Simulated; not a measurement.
Gap of cubic perovskite LaGaO3, (001) cell, strained to KTaO3 (LaGaO3 held in this type, which need not be the stable form; untilted and non-polar, as the cell's symmetry holds it, where a distortion can lie lower; held in plane at the lattice of KTaO3), on one geometry relaxed at PBE.

Levels used, each named beside its values: r2SCAN (plane waves to 500 eV, PAW); HSE06 (plane waves to 420 eV, PAW). Geometries and values that name no level are of the first. No spin–orbit coupling. Its k-point mesh 8×8×8, Fermi–Dirac width 0.01 eV. HSE06 ran on meshes of its own (5×5×5); its edges and gaps are taken over the mesh and over extra points off it, mostly where PBE has its edges.

```csv
level,gap (eV)
r2SCAN,(withheld)
HSE06,4.19
```

Task: Complete the blanks.

Result: 
- r2SCAN, gap (eV): 3.36
